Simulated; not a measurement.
A 54-atom cell of Al on the Mo site in bcc Mo, charge 0, off equilibrium (a step of a relaxation). Level of theory: PBE, PAW (plane waves to 420 eV). 4×4×4 shifted k-points, no spin polarisation. The relaxation began from host sites. No random moves were made, so the site's symmetry is held.

```
54
Lattice="9.482 0.000 0.000 0.000 9.482 0.000 0.000 0.000 9.482" Properties=species:S:1:pos:R:3 pbc="T T T"
Al     0.000     0.000     0.000
Mo     1.643     1.643     1.643
Mo     0.000     0.000     3.065
Mo     1.567     1.567     4.741
Mo     0.000     0.000     6.417
Mo     1.643     1.643     7.839
Mo     0.000     3.065     0.000
Mo     1.567     4.741     1.567
Mo     0.000     3.175     3.175
Mo     1.577     4.741     4.741
Mo     0.000     3.175     6.307
Mo     1.567     4.741     7.915
Mo     0.000     6.417     0.000
Mo     1.643     7.839     1.643
Mo     0.000     6.307     3.175
Mo     1.567     7.915     4.741
Mo     0.000     6.307     6.307
Mo     1.643     7.839     7.839
Mo     3.065     0.000     0.000
Mo     4.741     1.567     1.567
Mo     3.175     0.000     3.175
Mo     4.741     1.577     4.741
Mo     3.175     0.000     6.307
Mo     4.741     1.567     7.915
Mo     3.175     3.175     0.000
Mo     4.741     4.741     1.577
Mo     3.168     3.168     3.168
Mo     4.741     4.741     4.741
Mo     3.168     3.168     6.314
Mo     4.741     4.741     7.906
Mo     3.175     6.307     0.000
Mo     4.741     7.915     1.567
Mo     3.168     6.314     3.168
Mo     4.741     7.906     4.741
Mo     3.168     6.314     6.314
Mo     4.741     7.915     7.915
Mo     6.417     0.000     0.000
Mo     7.839     1.643     1.643
Mo     6.307     0.000     3.175
Mo     7.915     1.567     4.741
Mo     6.307     0.000     6.307
Mo     7.839     1.643     7.839
Mo     6.307     3.175     0.000
Mo     7.915     4.741     1.567
Mo     6.314     3.168     3.168
Mo     7.906     4.741     4.741
Mo     6.314     3.168     6.314
Mo     7.915     4.741     7.915
Mo     6.307     6.307     0.000
Mo     7.839     7.839     1.643
Mo     6.314     6.314     3.168
Mo     7.915     7.915     4.741
Mo     6.314     6.314     6.314
Mo     7.839     7.839     7.839
```

### Question
Which atoms (counted from 1) feel the largest forces, and how much energy is released from this geometry to the end of the relaxation?

### Answer

```json
[
 {"atom": "Mo2", "Fx": "-0.80", "Fy": "-0.80", "Fz": "-0.80", "size (eV/Å)": "1.38"},
 {"atom": "Mo6", "Fx": "-0.80", "Fy": "-0.80", "Fz": "0.80", "size (eV/Å)": "1.38"},
 {"atom": "Mo14", "Fx": "-0.80", "Fy": "0.80", "Fz": "-0.80", "size (eV/Å)": "1.38"},
 {"atom": "Mo18", "Fx": "-0.80", "Fy": "0.80", "Fz": "0.80", "size (eV/Å)": "1.38"},
 {"atom": "Mo50", "Fx": "0.80", "Fy": "0.80", "Fz": "-0.80", "size (eV/Å)": "1.38"},
 {"atom": "Mo54", "Fx": "0.80", "Fy": "0.80", "Fz": "0.80", "size (eV/Å)": "1.38"},
 {"atom": "Mo42", "Fx": "0.80", "Fy": "-0.80", "Fz": "0.80", "size (eV/Å)": "1.38"},
 {"atom": "Mo38", "Fx": "0.80", "Fy": "-0.80", "Fz": "-0.80", "size (eV/Å)": "1.38"}
]
```
From this geometry the energy falls by 0.68 eV. This step is an overshoot that lies above the start: from the host sites, the whole relaxation releases only 0.11 eV.
